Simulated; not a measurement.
Consider a periodic stack without vacuum, monoclinic HfO2 (0 0 1) on alpha cristobalite (0 0 1), 2 Ga on Hf sites and one O taken out at each interface (film strained to the substrate, faces as cut): substrate slab Si8O16, film Ga4Hf8O22, surface cells [[0, 1], [-1, 0]] and [[0, 1], [-1, 0]], film strained by -2.5 and -1.5 %, faces O/O and Hf/Hf as cut (like faces can put a slab off its formula). Its start:

```yaml
crystal:
  lattice:
    - [5.08305, 0.00000, -0.04493]
    - [0.00000, 5.08305, -0.04229]
    - [0.98115, -0.27200, 32.74484]
  atoms:
    - { symbol: Si, position: [0.11582, 0.26354, 0.15906] }
    - { symbol: Si, position: [0.72704, 0.85009, 0.05183] }
    - { symbol: Si, position: [0.62060, 0.35277, 0.10547] }
    - { symbol: Si, position: [0.19400, 0.77013, 0.21246] }
    - { symbol: O, position: [0.19499, 0.46722, 0.19531] }
    - { symbol: O, position: [0.32095, 0.29450, 0.12031] }
    - { symbol: O, position: [0.63712, 0.64823, 0.08640] }
    - { symbol: O, position: [0.82165, 0.32906, 0.14291] }
    - { symbol: O, position: [0.86131, 0.78556, 0.01060] }
    - { symbol: O, position: [0.11973, 0.96270, 0.17487] }
    - { symbol: O, position: [0.48527, 0.85110, 0.22782] }
    - { symbol: O, position: [0.69849, 0.14418, 0.06896] }
    - { symbol: Si, position: [0.09381, 0.31210, 0.37692] }
    - { symbol: Si, position: [0.68416, 0.86560, 0.26621] }
    - { symbol: Si, position: [0.60553, 0.37515, 0.32137] }
    - { symbol: Si, position: [0.22436, 0.83316, 0.42391] }
    - { symbol: O, position: [0.17708, 0.53078, 0.41215] }
    - { symbol: O, position: [0.32306, 0.29544, 0.34170] }
    - { symbol: O, position: [0.58310, 0.66103, 0.30061] }
    - { symbol: O, position: [0.81883, 0.40032, 0.35747] }
    - { symbol: O, position: [0.98035, 0.79493, 0.24984] }
    - { symbol: O, position: [0.04722, 0.01976, 0.39602] }
    - { symbol: O, position: [0.44648, 0.97804, 0.44695] }
    - { symbol: O, position: [0.69051, 0.15927, 0.28652] }
    - { symbol: Ga, position: [0.40298, 0.50827, 0.56181] }
    - { symbol: Ga, position: [0.49049, 0.98107, 0.50603] }
    - { symbol: Hf, position: [0.94435, 0.08041, 0.57350] }
    - { symbol: Hf, position: [0.95190, 0.60772, 0.64084] }
    - { symbol: O, position: [0.12284, 0.72617, 0.58355] }
    - { symbol: O, position: [0.71733, 0.91867, 0.62391] }
    - { symbol: O, position: [0.45929, 0.63089, 0.51066] }
    - { symbol: O, position: [0.66523, 0.39013, 0.59783] }
    - { symbol: O, position: [0.15426, 0.28239, 0.61916] }
    - { symbol: O, position: [0.28561, 0.17695, 0.54242] }
    - { symbol: O, position: [0.81623, 0.08979, 0.51779] }
    - { symbol: Hf, position: [0.36884, 0.69689, 0.72404] }
    - { symbol: Hf, position: [0.45963, 0.16252, 0.65370] }
    - { symbol: Hf, position: [0.86723, 0.25396, 0.73800] }
    - { symbol: Hf, position: [0.92873, 0.77915, 0.80746] }
    - { symbol: O, position: [0.10482, 0.93890, 0.75270] }
    - { symbol: O, position: [0.69845, 0.10500, 0.79402] }
    - { symbol: O, position: [0.60714, 0.01537, 0.70961] }
    - { symbol: O, position: [0.21727, 0.84649, 0.66803] }
    - { symbol: O, position: [0.65906, 0.57055, 0.76226] }
    - { symbol: O, position: [0.15422, 0.47184, 0.78042] }
    - { symbol: O, position: [0.15619, 0.38889, 0.69812] }
    - { symbol: O, position: [0.66111, 0.47671, 0.68104] }
    - { symbol: Hf, position: [0.39844, 0.84403, 0.88886] }
    - { symbol: Hf, position: [0.41551, 0.32496, 0.82269] }
    - { symbol: Ga, position: [0.85906, 0.40256, 0.90177] }
    - { symbol: Ga, position: [0.92336, 0.91637, 0.95641] }
    - { symbol: O, position: [0.89291, 0.26767, 0.95295] }
    - { symbol: O, position: [0.57968, 0.19999, 0.87907] }
    - { symbol: O, position: [0.18114, 0.01183, 0.83890] }
    - { symbol: O, position: [0.72999, 0.73198, 0.91897] }
    - { symbol: O, position: [0.25644, 0.82235, 0.94441] }
    - { symbol: O, position: [0.12531, 0.53398, 0.86505] }
    - { symbol: O, position: [0.61562, 0.65274, 0.84157] }
```

The start was prepared with a machine-learned potential, and the result is one local minimum, with the in-plane cell held and forces under 0.04 eV/Å; the film can end far from its bulk form.

Computed with PBE (plane waves to 420 eV, PAW). Scalar-relativistic, without spin–orbit coupling; the runs are not spin-polarised; PBE gaps are too small against experiment. Its k-point mesh 5×5×1, Fermi–Dirac width 0.05 eV.

Question: Predict the relaxed interface.

Answer: 
- interface area: 25.8 Å²
- period: 30.44 Å
- gaps between the outermost planes at the two interfaces: 1.30 and 1.30 Å
- O–Si contacts across the interfaces within 1.22 times the sum of covalent radii: 2, mean 1.68 Å
- Ga–O contacts across the interfaces within 1.22 times the sum of covalent radii: 2, mean 1.79 Å
